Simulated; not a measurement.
Start from Sb (space group R-3m, No. 166; a = 4.320 Å, c = 11.023 Å (hexagonal axes); relaxed with 0.1 eV smearing). Axes: x lies along a and z along c of the hexagonal cell.

Calculations: PBE-D3(BJ) (PAW; 420 eV plane waves; no spin-orbit coupling).

It is then changed as follows: the cell is compressed by 4.17 % along x with no lateral relaxation; the atoms relax in the strained cell.

**Question.** Predict the stress tensor and what it implies for the stiffness.

**Answer.** Stress of the strained cell less that of the base (GPa, compression positive):
```
    4.1     0.0     0.0
    0.0     1.0    -1.2
    0.0    -1.2     1.5
```

Then −Δσ_ii/ε with ε = -0.0417 gives secant stiffness values (nonlinear terms included at this strain): C11 ≈ 99 GPa, C12 ≈ 25 GPa and C13 ≈ 35 GPa.

As a check, the harmonic strain energy −½ V₀ Δσ:ε is 16 meV/atom; the computed energy rise is 16 meV/atom.

Whether these cells are dynamically stable was not tested.
